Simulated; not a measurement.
Consider CrI$_{3}$ in the BiI3 type structure (space group R-3, No. 148; a = 6.656 Å, c = 18.622 Å (hexagonal axes); ferromagnetic; layered, stacked along the Cartesian z axis).

Level of theory: PBEsol-D3(BJ) (PAW; 420 eV plane waves; no spin-orbit coupling), earlier PAW set.

For the base:

The gap character is indirect, k = (0.167, 0.167, -1/3) in the run's primitive reciprocal basis → T, the shortest interatomic distance is 266.7 pm and the band gap is 0.94 eV.

Now apply this change: cell and atoms relaxed at a pressure of 0.3 GPa.

Task: What happens to the gap character, shortest interatomic distance and band gap?

Result: The gap character stays indirect, k = (0.167, 0.167, -1/3) in the run's primitive reciprocal basis → T; the shortest interatomic distance decreases by 0.4 pm to 266.3 pm; the band gap falls by 0.01 eV to 0.93 eV.

Other magnetic orders, which the real material may have, were not ruled out. Spin-orbit coupling, missing from the scalar runs, can matter with I. Load acts through the strain it causes; cell and atoms are relaxed under it. Whether these cells are dynamically stable was not tested.
